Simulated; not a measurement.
A structure of hcp Ti (0 0 1) on corundum In2O3 (0 0 1), one O vacancy in the substrate about 2 Å from each interface (film strained to the substrate, started from cuts of the bulks and a machine-learned relaxation) off equilibrium:

```yaml
crystal:
  lattice:
    - [5.57570, 0.00000, 0.00113]
    - [2.78785, 4.82870, 0.01315]
    - [2.32736, 0.87205, 25.71217]
  atoms:
    - { symbol: In, position: [0.61112, 0.64842, 0.11197] }
    - { symbol: In, position: [0.95515, 0.94682, 0.12744] }
    - { symbol: In, position: [0.37339, 0.31204, 0.03216] }
    - { symbol: In, position: [0.26714, 0.28941, 0.20261] }
    - { symbol: O, position: [0.64561, 0.28763, 0.08798] }
    - { symbol: O, position: [0.63690, 0.88673, 0.17146] }
    - { symbol: O, position: [0.91812, 0.70939, 0.06364] }
    - { symbol: O, position: [0.29874, 0.65089, 0.17209] }
    - { symbol: O, position: [0.26960, 0.93754, 0.06559] }
    - { symbol: In, position: [0.88889, 0.94387, 0.30646] }
    - { symbol: In, position: [0.21887, 0.27426, 0.32518] }
    - { symbol: In, position: [0.57081, 0.63206, 0.23777] }
    - { symbol: In, position: [0.52501, 0.59564, 0.39320] }
    - { symbol: O, position: [0.18620, 0.62652, 0.35786] }
    - { symbol: O, position: [0.94242, 0.58760, 0.26517] }
    - { symbol: O, position: [0.86950, 0.24898, 0.35997] }
    - { symbol: O, position: [0.22419, 0.99450, 0.26588] }
    - { symbol: O, position: [0.56632, 0.94876, 0.36663] }
    - { symbol: O, position: [0.54398, 0.26784, 0.26187] }
    - { symbol: In, position: [0.09506, 0.27353, 0.50190] }
    - { symbol: In, position: [0.42339, 0.60347, 0.51915] }
    - { symbol: In, position: [0.80851, 0.95970, 0.43722] }
    - { symbol: In, position: [0.72164, 0.90977, 0.59310] }
    - { symbol: O, position: [0.37762, 0.95514, 0.55235] }
    - { symbol: O, position: [0.12099, 0.52042, 0.56319] }
    - { symbol: O, position: [0.41487, 0.34739, 0.46049] }
    - { symbol: O, position: [0.75388, 0.32147, 0.56725] }
    - { symbol: O, position: [0.73847, 0.60650, 0.46240] }
    - { symbol: Ti, position: [0.61277, 0.88571, 0.69668] }
    - { symbol: Ti, position: [0.64211, 0.42095, 0.63905] }
    - { symbol: Ti, position: [0.11514, 0.88865, 0.67706] }
    - { symbol: Ti, position: [0.16917, 0.36534, 0.63424] }
    - { symbol: Ti, position: [0.29651, 0.40282, 0.73804] }
    - { symbol: Ti, position: [0.29935, 0.87837, 0.78201] }
    - { symbol: Ti, position: [0.82905, 0.34638, 0.74028] }
    - { symbol: Ti, position: [0.81879, 0.84463, 0.78799] }
    - { symbol: Ti, position: [0.50764, 0.81231, 0.88923] }
    - { symbol: Ti, position: [0.53595, 0.36395, 0.83653] }
    - { symbol: Ti, position: [0.97586, 0.87662, 0.88906] }
    - { symbol: Ti, position: [0.02997, 0.34657, 0.84945] }
    - { symbol: Ti, position: [0.32673, 0.33046, 0.92835] }
    - { symbol: Ti, position: [0.27779, 0.87182, 0.99371] }
    - { symbol: Ti, position: [0.81047, 0.33093, 0.95270] }
    - { symbol: Ti, position: [0.83385, 0.77198, 0.99108] }
```

Level of theory: PBE (plane waves to 420 eV, PAW). No spin–orbit coupling; the runs are not spin-polarised. Its k-point mesh 6×6×1, Fermi–Dirac width 0.05 eV.

### Question
What forces act on the atoms (eV/Å, in the order given), and what is the pressure?

### Answer
```csv
atom,Fx,Fy,Fz
In1,-0.063,-0.214,0.376
In2,0.200,0.298,0.486
In3,0.001,-0.058,0.375
In4,-0.663,0.003,-0.599
O5,-0.232,0.079,-0.180
O6,-0.157,0.029,-0.129
O7,-0.241,-0.183,-0.412
O8,0.101,-0.041,-0.095
O9,0.355,-0.090,-0.223
In10,0.040,0.023,-0.634
In11,-0.061,0.035,-0.123
In12,0.146,-0.096,-0.171
In13,-0.049,-0.044,-0.211
O14,0.068,0.336,0.394
O15,-0.150,0.037,0.399
O16,-0.276,-0.260,0.396
O17,0.124,0.048,0.389
O18,-0.030,-0.091,0.300
O19,0.283,0.060,0.296
In20,-0.342,-0.165,-0.294
In21,-0.208,0.034,-0.146
In22,0.544,-0.068,-0.232
In23,0.151,-0.063,0.030
O24,-0.005,0.058,-0.080
O25,0.201,0.406,-0.319
O26,0.148,0.086,-0.001
O27,-0.278,0.050,0.064
O28,0.083,0.028,-0.222
Ti29,0.071,-0.125,-0.404
Ti30,-0.407,-0.675,-0.111
Ti31,0.158,0.025,0.839
Ti32,-0.556,0.291,0.162
Ti33,0.626,-0.031,-0.019
Ti34,0.107,-0.240,0.431
Ti35,0.156,0.374,-0.051
Ti36,-0.529,0.070,0.177
Ti37,0.516,0.064,-0.234
Ti38,-0.704,-0.002,-0.252
Ti39,0.438,-0.284,-0.252
Ti40,0.295,0.090,-0.685
Ti41,-0.052,0.112,1.067
Ti42,0.118,0.395,-0.046
Ti43,-0.048,-0.011,-0.311
Ti44,0.117,-0.290,0.258
```

Pressure: 1.21 GPa.
